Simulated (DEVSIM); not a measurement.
Device: TiN/Ta2O5/p-Ge capacitor, at 300 K.

Layer 1 from the left is Ta2O5, thickness (nm) 3.30. Layer 2 from the left is Ge, thickness (nm) 400, Na (cm⁻³) 4.4e17.

Metal gate on the left, work function 4.7 eV. Fixed charge at the semiconductor interface 0 cm⁻² (in units of +e); interface traps 3e11 cm⁻² eV⁻¹, uniform in energy, neutral level at 0.3 of the gap above the valence band.

Constants are typed, rounded textbook-type inputs, not results; the design itself was drawn at random and stands for no fabricated device. Values at 300 K.

Ta2O5: gap (eV) 4.4, affinity (eV) 3.3, permittivity 24. Ge: gap (eV) 0.664, affinity (eV) 4, permittivity 16, Nc (cm⁻³) 1.04e19, Nv (cm⁻³) 6e18.

DEVSIM, 1D Poisson equation in equilibrium, Boltzmann statistics, complete ionisation; no quantum confinement or tunnelling. Metal contacts follow the ideal Schottky-Mott rule: no Fermi-level pinning, no interface dipoles.

**Question.** What does the simulation give for the flat-band voltage, the threshold voltage (band bending 2φF)?

**Answer.** flat-band voltage 0.10 V; threshold voltage (band bending 2φF) 0.67 V.
